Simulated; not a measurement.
Structures of equal composition on the (100) surface of germanium: 1 pair of surface atoms bonded, Sn on one of 2 atoms of the third shell, H on every dangling bond; 1 pair of surface atoms bonded, Sn on one of 2 surface atoms, H on every dangling bond; 1 pair of surface atoms bonded, Sn on one of 2 atoms under the surface, H on every dangling bond. The slabs share one bottom face, and each structure is named by its start. These are constructed structures in small cells; real faces may alloy, dewet or reconstruct in larger ones, and not all known structures of the face are among them. Slabs of about 16 Å with all that they carry, Fermi-Dirac smearing of 0.025 eV. Bottom of the slabs: built like the top, H on every dangling bond, free. Relaxed from the named starts with such symmetry as they have, on meshes of like density; energies extrapolated to zero smearing; no spin-orbit coupling, no U. Spin-polarised runs, if any, are marked in brackets, and their order is one that fits the cell; the others ran without spin. Where a second, spin-polarised start was run, the lower counts.

Calculation: PBE (plane waves to 420 eV, PAW).

### Question
Put the candidates in order of energy per 1x1 cell, lowest first, for PBE.

### Answer
1 pair of surface atoms bonded, Sn on one of 2 atoms of the third shell, H on every dangling bond (0.000 eV), 1 pair of surface atoms bonded, Sn on one of 2 atoms under the surface, H on every dangling bond (0.060 eV (the top H atoms differ in height by 0.4 Å)), 1 pair of surface atoms bonded, Sn on one of 2 surface atoms, H on every dangling bond (0.086 eV)
